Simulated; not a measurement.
## TaC, response to strain

The parent structure is TaC in the rock salt structure (space group Fm-3m, No. 225; a = 4.462 Å; relaxed with 0.1 eV smearing). Axes: x, y, z lie along the cube axes.

Strains are applied to the cell and any free atomic positions relax; under biaxial strain the out-of-plane vector relaxes too; under stress the whole cell relaxes.

Calculations: r2SCAN (PAW; 500 eV plane waves; scalar-relativistic without spin-orbit coupling).

Notes on the quantities. energy relative to the base: free energy F; pressure: mean of the normal stresses, compression positive.

| case | volume per atom | energy relative to the base | pressure | space group |
|---|---|---|---|---|
| base | 11.11 Å³ | 0 meV/atom | 0.0 GPa | Fm-3m (No. 225) |
| biaxial strain −3.41 %, plane normal [001], relaxed out of plane | 10.50 Å³ | +76 meV/atom | 23.4 GPa | I4/mmm (No. 139) |
| biaxial strain +3.53 %, plane normal [001], relaxed out of plane | 11.76 Å³ | +63 meV/atom | -15.8 GPa | I4/mmm (No. 139) |
| biaxial strain +1.43 %, plane normal [110], relaxed out of plane | [?] | +9.7 meV/atom | -6.4 GPa | Immm (No. 71) |
| biaxial strain −4.86 %, plane normal [111], relaxed out of plane | [?] | +119 meV/atom | 25.0 GPa | R-3m (No. 166) |
| biaxial strain −1.86 %, plane normal [111], relaxed out of plane | 10.84 Å³ | [?] | 8.7 GPa | R-3m (No. 166) |
| biaxial strain −0.13 %, plane normal [111], relaxed out of plane | 11.09 Å³ | +0.1 meV/atom | 0.6 GPa | R-3m (No. 166) |
| isotropic strain +2.12 % | 11.83 Å³ | +44 meV/atom | -18.7 GPa | Fm-3m (No. 225) |
| uniaxial strain ε_yy = +0.54 % | 11.17 Å³ | +0.7 meV/atom | -1.8 GPa | I4/mmm (No. 139) |
| uniaxial stress, 2 GPa tension along z | 11.13 Å³ | +0.2 meV/atom | – | I4/mmm (No. 139) |

Problem. Complete the table.

Solution. 
- biaxial strain +1.43 %, plane normal [110], relaxed out of plane, volume per atom: 11.33 Å³
- biaxial strain −4.86 %, plane normal [111], relaxed out of plane, volume per atom: 10.42 Å³
- biaxial strain −1.86 %, plane normal [111], relaxed out of plane, energy relative to the base: +16 meV/atom

A biaxial case was relaxed in a doubled cell and then solved in the primitive one. Beyond what the load breaks, stability against distortions was not tested. The final runs are not spin-polarised. An odd electron count without spin: TaC.
